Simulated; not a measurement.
## 4 layers of ZnO-ML, started at parallel, shifted by (1/3,2/3) (facing Zn atop O, held by symmetry; ZnO-ML a predicted or substrate-bound sheet, here free)

Levels used, each named beside its values: PBE+D3(BJ) (plane waves to 420 eV, PAW); PBE+D3(BJ) with spin-orbit coupling (plane waves to 420 eV, PAW). Geometries and values that name no level are of the first. Values not marked SOC have no spin–orbit coupling; PBE gaps are too small against experiment. Its k-point mesh 12×12×1, Fermi–Dirac width 0.01 eV. A dipole correction is on.

| Property | Value |
|---|---|
| gap between facing atomic planes | 2.56, 2.52, 2.54 Å |
| step of the vacuum level across the stack (top less bottom) | +2.38 eV |
| PBE gap over the mesh and listed points off it | closed |
| PBE+SOC gap at the same geometry | closed or nearly so |

```xyz
8
Lattice="3.2711 0.0000 0.0000 -1.6356 2.8329 0.0000 0.0000 0.0000 28.0500" Properties=species:S:1:pos:R:3 pbc="T T T"
Zn     0.0000     1.8886    10.1221
O      1.6356     0.9443    10.0963
Zn     1.6356     0.9443    12.6847
O      0.0000     0.0000    12.7591
Zn    -1.6356     2.8329    15.2816
O      0.0000     1.8886    15.3624
Zn     0.0000     1.8886    17.9009
O      1.6356     0.9443    17.9929
```
